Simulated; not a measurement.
Ga2Se3 (Cc, No. 9), treated with PBEsol+SOC (PAW).

Run with plane-wave cutoff 520 eV, 6×6×6 k mesh, Fermi–Dirac smearing 0.01 eV, PAW data made under PBE.

Cell (relaxed with PBEsol):

```xyz
10
Lattice="3.3248 -5.8261 -0.0057 3.3248 5.8261 -0.0057 -2.1297 0.0000 6.2848" Properties=species:S:1:pos:R:3 pbc="T T T"
Ga     2.4508    -2.9293     3.1676
Ga     3.5157     2.9293     0.0253
Ga     2.2577     0.9993     3.1439
Ga     3.3226    -0.9993     0.0015
Se     2.5688     0.9074     5.5804
Se     3.6337    -0.9074     2.4380
Se     0.0920     0.9593     2.2504
Se    -0.9729    -0.9593     5.3928
Se     3.4178     3.0629     2.4690
Se     2.3529    -3.0629     5.6114
```

### Question
Predict the band gap.

### Answer

* **band gap**: 1.03 eV (on the SCF k mesh)

Measured, for comparison: band gap 2.05 eV (temperature not stated, no zero-point or thermal correction, compiled measured gap; kind and temperature not stated; as tabulated in Kothakonda et al. (2022), arXiv:2208.02841). Computed (rounded) less measured: band gap -1.02 eV.

It cost roughly 28 core-minutes of CPU time.
